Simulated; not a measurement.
Partial pair distribution functions of a relaxed model of amorphous Al$_{28}$O$_{42}$C, broadened by 0.06 Å; density 3.09 g/cm³. All values below come from PBE, scalar-relativistic without spin-orbit coupling (plane waves to 420 eV, PAW).

Preparation: random packing, a CHGNet melt and quench, and a DFT relaxation. O atoms were pushed apart under 1.9 Å during the dynamics, to hinder bonds among them. The hot cell started wider than the set density and was brought back towards it in steps. It is the lowest in DFT energy of 2 quenches. It is a model cell: composition and starting density were chosen by hand, and all elements were melted together. No dispersion term was used. Its density started from a set value of 3.09 and ended at 3.09 g/cm³. Cooling (nominally 340 K/ps over its main leg) ran many orders faster than in experiment, which tends to leave more defects and strain. Values belong to this one cell and scatter from quench to quench. The volume was held where the preparation left it, at a PBE pressure of 2.0 GPa. Stress components on the final sampling reach 2.4 GPa. On a 2×2×2 Γ-centred mesh force components of up to 0.32 eV/Å stay, since the relaxation ran on the zone centre alone.

| r (Å) | g Al-O | g Al-Al | g O-O |
|---|---|---|---|
| 1.55 | 0.02 | 0.00 | 0.00 |
| 1.65 | 1.00 | 0.00 | 0.00 |
| 1.75 | 6.49 | 0.00 | 0.00 |
| 1.85 | 7.42 | 0.00 | 0.00 |
| 1.95 | 3.11 | 0.00 | 0.00 |
| 2.05 | 0.73 | 0.00 | 0.00 |
| 2.15 | 0.31 | 0.00 | 0.05 |
| 2.25 | 0.11 | 0.00 | 0.10 |
| 2.35 | 0.09 | 0.00 | 0.33 |
| 2.45 | 0.16 | 0.02 | 0.93 |
| 2.55 | 0.11 | 0.34 | 1.41 |
| 2.65 | 0.12 | 0.81 | 2.87 |
| 2.75 | 0.35 | 1.28 | 2.83 |
| 2.85 | 0.33 | 1.70 | 2.50 |
| 2.95 | 0.29 | 2.45 | 2.40 |
| 3.05 | 0.35 | 2.78 | 1.74 |
| 3.15 | 0.66 | 2.09 | 1.26 |
| 3.25 | 0.92 | 1.90 | 0.82 |
| 3.35 | 0.83 | 2.16 | 0.64 |
| 3.45 | 0.95 | 1.87 | 0.72 |
| 3.55 | 1.10 | 1.14 | 0.53 |
| 3.65 | 1.25 | 0.51 | 0.56 |
| 3.75 | 1.50 | 0.24 | 0.73 |
| 3.85 | 1.31 | 0.43 | 0.58 |
| 3.95 | 1.23 | 0.88 | 0.66 |
| 4.05 | 1.56 | 0.72 | 0.60 |
| 4.15 | 1.63 | 0.60 | 0.70 |
| 4.25 | 1.39 | 0.54 | 0.74 |
| 4.35 | 1.32 | 0.56 | 0.68 |
| 4.45 | 1.38 | 0.71 | 0.82 |
| 4.55 | 1.11 | 0.82 | 0.82 |

Within 2.26 Å each Al has 4.43 O neighbours on average.
